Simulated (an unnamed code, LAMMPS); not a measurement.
Si sphere of 87 atoms, radius 0.80 nm, coherent in Ge, 5x5x5 cubic cells at the host's lattice parameter

Cell 28.80 × 28.80 × 28.80 Å, Si87Ge913, 1000 atoms. Prepared with Tersoff's 1989 multicomponent potential (SiCGe.tersoff) (LAMMPS): minimisation of the atoms in this fixed cell, which is stretched for the classical potential (pressure −4.4 GPa). 

That structure was relaxed on with PBE, support functions at accuracy medium on the grid of 370 eV run with the unnamed code. Basis: localised support functions (accuracy medium) on a full density matrix. k-points: zone centre alone; occupations: Fermi-Dirac, 0.010 eV; spin polarisation not allowed. No spin-orbit coupling.

**Question.** What does DFT change in the classical structure?

**Answer.** The energy falls by 0.8 meV an atom over 3 steps; atoms move by 0.023 Å root mean square, 0.06 Å at most.
```json
[
 {"quantity": "4-fold atoms (%)", "classical minimum": "100.0", "after DFT steps": "100.0"},
 {"quantity": "spread of bond angles (°)", "classical minimum": "0.7", "after DFT steps": "0.9"},
 {"quantity": "energy over the crystal(s), each by its own level (eV/atom)", "classical minimum": "0.011", "after DFT steps": "0.006"}
]
```
